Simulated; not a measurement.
Some atoms of an NVE trajectory of Al3Sc (Cu3Au type, fully ordered), cell Sc8Al24, with the crystal as the starting point [in the run: it stayed crystalline; mean temperature 308 K (target 300 K); density 2.98 g/cm³]; time step 2.0 fs, velocity Verlet. These are PBE (plane waves, PAW) values and carry that method's errors. On the run's last frame a denser k-mesh moved the forces by 0.023 eV/Å rms, the static pressure by -0.08 GPa and the free energy by 9 meV/atom, which is about how far such values are converged.

| atom | mass (u) | x y z (Å) | v (Å/fs) | F (eV/Å) |
|---|---|---|---|---|
| Al11 | 26.982 | 2.20411 6.13026 -0.09586 | -0.002940 -0.004607 0.001019 | -0.1092 0.0848 0.3850 |
| Sc12 | 44.956 | 0.16466 4.03467 -0.00009 | 0.001981 0.000360 0.004678 | -0.5649 0.6473 -0.0533 |
| Al15 | 26.982 | 2.18489 6.17538 4.05129 | -0.000196 -0.001816 -0.001905 | -0.3740 0.3083 0.3312 |
| Sc24 | 44.956 | 4.23716 -0.01636 4.11263 | 0.001707 -0.001516 0.000520 | -0.1581 -0.4781 -0.3554 |

### Question
Give their positions one step later.

### Answer
x' = x + vΔt + FΔt²/(2m), with 1 eV/(Å·u) = 0.0096485 Å/fs².
```tsv
atom	x' y' z' (Å)
Al11	2.19815 6.12111 -0.09355
Sc12	0.16838 4.03567 0.00924
Al15	2.18423 6.17197 4.04772
Sc24	4.24050 -0.01960 4.11352
```
